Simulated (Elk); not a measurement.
# Several settings converged on Ti (P-3m1, 2 atoms in the cell)

```xyz
2
Lattice="1.4676 -2.5420 0.0000 1.4676 2.5420 0.0000 0.0000 0.0000 4.6566" Properties=species:S:1:pos:R:3 pbc="T T T"
Ti     1.4676     0.8473     1.2141
Ti     1.4676    -0.8473     3.4924
```

Base method: LDA (PW92), all-electron FP-LAPW, Elk's shipped species files, APW+lo basis with extra local orbitals (Elk).

Base settings: xctype = 3; rgkmax = 7.5; stype = 3; swidth = 0.00367493 Ha; ngridk = 6 6 3; gmaxvr = 14 1/bohr; nxlo = 2; lorbcnd = true; lmaxi = 2.

**The k-point mesh**

The second cell is the first with its lattice scaled by 0.98.

Only quantities that move along the ladder and can be compared are tabulated.

```csv
ngridk,free energy less the last step's (meV/atom),energy of the compressed cell less the first (meV/atom)
2 2 1,-384.70,-73.04
3 3 2,-29.64,-43.88
4 4 3,11.67,-32.18
6 6 3,7.95,-30.14
6 6 4,2.43,-34.35
8 8 5,0.24,-34.01
12 12 7,0.00,-33.97
```

Coarsest ngridk that holds the free energy within 5 meV/atom of the last step, with all finer ones: 6 6 4; the step before is off by 8.0 meV/atom.

Coarsest ngridk that holds the energy of the compressed cell less the first within 0.2 meV/atom of the last step, with all finer ones: 8 8 5; the step before is off by 0.38 meV/atom.

The energy difference between the two cells stays within 1 meV/atom of the last step's from 6 6 4 on, the total only from 8 8 5 on: much of the error is common to both cells and cancels.

**The k-point mesh at a smearing width of 0.05 eV**

In this ladder: swidth = 0.00183747 Ha.

The second cell is the first with its lattice scaled by 0.98.

Only quantities that move along the ladder and can be compared are tabulated.

| ngridk | free energy less the last step's (meV/atom) | energy of the compressed cell less the first (meV/atom) |
|---|---|---|
| 5 5 3 | -1.32 | -35.84 |
| 6 6 3 | 13.39 | -30.09 |
| 7 7 4 | -1.00 | -33.71 |
| 10 10 5 | 0.04 | -35.07 |
| 12 12 7 | 0.42 | -34.67 |
| 17 17 10 | 0.00 | -34.70 |

Coarsest ngridk that holds the free energy within 5 meV/atom of the last step, with all finer ones: 7 7 4; the step before is off by 13 meV/atom.

Coarsest ngridk that holds the energy of the compressed cell less the first within 0.5 meV/atom of the last step, with all finer ones: 10 10 5; the step before is off by 0.99 meV/atom.

**The width of Gaussian smearing**

In this ladder: stype = 0; ngridk = 10 10 5.

Narrow widths need finer meshes than wide ones, so the last steps can hold mesh noise.

Only quantities that move along the ladder and can be compared are tabulated; pressure and forces are left out, as mesh noise rules them at narrow widths.

```tsv
swidth	total energy (no entropy term) less the last step's (meV/atom)
0.0367493 Ha	420.37
0.0183747 Ha	94.41
0.0110248 Ha	27.58
0.00367493 Ha	0.00
```

Widest swidth that holds the total energy (no entropy term) within 5 meV/atom: not settled: the last two steps still differ by 28 meV/atom, over half the tolerance, so the ladder does not show it.

On the base run: the starting cell has typed, rounded lattice constants, without a prior relaxation at this level. Its lattice was rescaled by up to half a per cent. One atom was moved a little off its site on purpose. Spin polarisation is off. Values depend on the basis (sphere radii, cutoffs, local orbitals), which need not be converged. Without a gap this mesh is coarse (it stands for a supercell whose shortest vector is 14 Å).

Left out of this page: 2 runs of the series outside the window shown, repeating another row's setting, or not comparable.
